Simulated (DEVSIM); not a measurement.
Structure: TiN/HfO2/p-Ge capacitor, at 300 K.

```
layer (left to right)  material  thickness (nm)  Na (cm⁻³)
---------------------  --------  --------------  ---------
1                          HfO2            10.0          -
2                            Ge            4400     1.8e16
```

Metal gate on the left, work function 4.7 eV. Fixed charge at the semiconductor interface -5.4e11 cm⁻² (in units of +e); no interface traps.

The device is made up for the run: typed textbook-type constants, with dimensions and the other settings drawn at random. Values at 300 K.

```tsv
parameter	HfO2	Ge
gap (eV)	5.7	0.664
affinity (eV)	2.5	4
permittivity	22	16
Nc (cm⁻³)	-	1.04e19
Nv (cm⁻³)	-	6e18
```

Model (solved in DEVSIM): 1D Poisson equation in equilibrium, Boltzmann statistics, complete ionisation; no quantum confinement or tunnelling. Metal contacts follow the ideal Schottky-Mott rule: no Fermi-level pinning, no interface dipoles.

**Question.** Tabulate band edges, carrier densities and field at 0.5 V on the gate.

**Answer.** Energies count from the Fermi level of the right contact; mesh points crowd at the junctions.

| x (μm) | Ec (eV) | Ev (eV) | n (cm⁻³) | p (cm⁻³) | field (V/cm) |
|---|---|---|---|---|---|
| 0.000 | 1.700 | -4.000 | < 1e2 | < 1e2 | 66000 |
| 0.001313 | 1.709 | -3.991 | < 1e2 | < 1e2 | 66000 |
| 0.003896 | 1.726 | -3.974 | < 1e2 | < 1e2 | 66000 |
| 0.007212 | 1.748 | -3.952 | < 1e2 | < 1e2 | 66000 |
| 0.009689 | 1.764 | -3.936 | < 1e2 | < 1e2 | 66000 |
| 0.01083 | 0.269 | -0.395 | 3.2e14 | 1.4e12 | 30000 |
| 0.01334 | 0.276 | -0.388 | 2.4e14 | 1.8e12 | 29000 |
| 0.02261 | 0.303 | -0.361 | 8.6e13 | 5.1e12 | 27000 |
| 0.03989 | 0.347 | -0.317 | 1.5e13 | 2.8e13 | 24000 |
| 0.07886 | 0.425 | -0.239 | 7.5e11 | 5.8e14 | 16000 |
| 0.1722 | 0.503 | -0.161 | 3.7e10 | 1.2e16 | 2800 |
| 0.4919 | 0.514 | -0.150 | 2.4e10 | 1.8e16 | ≈ 0 |
| 1.136 | 0.514 | -0.150 | 2.4e10 | 1.8e16 | ≈ 0 |
| 2.489 | 0.514 | -0.150 | 2.4e10 | 1.8e16 | ≈ 0 |
| 3.761 | 0.514 | -0.150 | 2.4e10 | 1.8e16 | ≈ 0 |
| 4.133 | 0.514 | -0.150 | 2.4e10 | 1.8e16 | ≈ 0 |
| 4.288 | 0.514 | -0.150 | 2.4e10 | 1.8e16 | ≈ 0 |
| 4.356 | 0.514 | -0.150 | 2.4e10 | 1.8e16 | ≈ 0 |
| 4.393 | 0.514 | -0.150 | 2.4e10 | 1.8e16 | ≈ 0 |
| 4.403 | 0.514 | -0.150 | 2.4e10 | 1.8e16 | ≈ 0 |
| 4.408 | 0.514 | -0.150 | 2.4e10 | 1.8e16 | ≈ 0 |
| 4.410 | 0.514 | -0.150 | 2.4e10 | 1.8e16 | ≈ 0 |
